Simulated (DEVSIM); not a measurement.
Device: Au/ZrO2/n-Si capacitor, at 300 K.

```
layer (left to right)  material  thickness (nm)  Nd (cm⁻³)
---------------------  --------  --------------  ---------
1                          ZrO2            17.0          -
2                            Si            3100     3.4e16
```

Metal gate on the left, work function 5.1 eV. Fixed charge at the semiconductor interface -1.9e10 cm⁻² (in units of +e); no interface traps.

The device is made up for the run: typed textbook-type constants, with dimensions and the other settings drawn at random. Values at 300 K.

| parameter | ZrO2 | Si |
|---|---|---|
| gap (eV) | 5.7 | 1.124 |
| affinity (eV) | 2.6 | 4.05 |
| permittivity | 25 | 11.7 |
| Nc (cm⁻³) | - | 2.86e19 |
| Nv (cm⁻³) | - | 3.1e19 |

DEVSIM, 1D Poisson equation in equilibrium, Boltzmann statistics, complete ionisation; no quantum confinement or tunnelling. Metal contacts follow the ideal Schottky-Mott rule: no Fermi-level pinning, no interface dipoles.

The interface trap density was swept, all else fixed.

| interface trap density (cm^-2 eV^-1) | minimum of the low-frequency capacitance (μF/cm²) | flat-band voltage (V) | threshold voltage (band bending 2φF) (V) |
|---|---|---|---|
| 0 | 0.0659 | 0.88 | 0.03 |
| 1e10 | ? | 0.88 | 0.03 |
| 1e11 | 0.0801 | 0.89 | 0.03 |
| 3e11 | 0.107 | 0.90 | 0.03 |
| 1e12 | 0.194 | 0.95 | 0.01 |
| 2e12 | 0.299 | 1.03 | -0.01 |

Question: What belongs in the gaps?

Answer: 
- 1e10, minimum of the low-frequency capacitance (μF/cm²): 0.0673
